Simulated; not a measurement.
A structure of (Al,Ga)N alloy cell AlGa7N8 (zinc blende start) off equilibrium:

```
CELL_PARAMETERS angstrom
      0.00000     4.52698     4.52698
      4.52698     0.00000     4.52698
      4.52698     4.52698     0.00000
ATOMIC_POSITIONS crystal
  Ga 0.99922 0.00078 0.99922
  Ga 0.99922 0.00078 0.50078
  Ga 0.00000 0.50000 0.00000
  Ga 0.99922 0.49922 0.50078
  Ga 0.50078 0.00078 0.99922
  Al 0.50000 0.00000 0.50000
  Ga 0.50078 0.49922 0.99922
  Ga 0.50078 0.49922 0.50078
  N  0.12499 0.12504 0.12499
  N  0.13363 0.12212 0.62212
  N  0.12499 0.62499 0.12499
  N  0.12499 0.62499 0.62504
  N  0.62212 0.12212 0.13363
  N  0.62212 0.12212 0.62212
  N  0.62504 0.62499 0.12499
  N  0.62212 0.63363 0.62212
```

Method: PBE (plane waves to 420 eV, PAW). No spin–orbit coupling. Its k-point mesh 4×4×4, Fermi–Dirac width 0.01 eV.

**Question.** What forces act on the atoms (eV/Å, in the order given), and what is the pressure?

**Answer.** 
```
atom      Fx      Fy      Fz
----  ------  ------  ------
Ga1    0.000   0.128   0.000
Ga2   -0.128   0.000   0.000
Ga3    0.000   0.000   0.000
Ga4    0.000   0.000   0.128
Ga5    0.000   0.000  -0.128
Al6    0.000   0.000   0.000
Ga7    0.128   0.000   0.000
Ga8    0.000  -0.128   0.000
N9     0.000   0.000   0.000
N10    0.009  -0.009  -0.009
N11    0.000   0.000   0.000
N12    0.000   0.000   0.000
N13   -0.009  -0.009   0.009
N14    0.009   0.009   0.009
N15    0.000   0.000   0.000
N16   -0.009   0.009  -0.009
```

Pressure: 0.36 GPa.
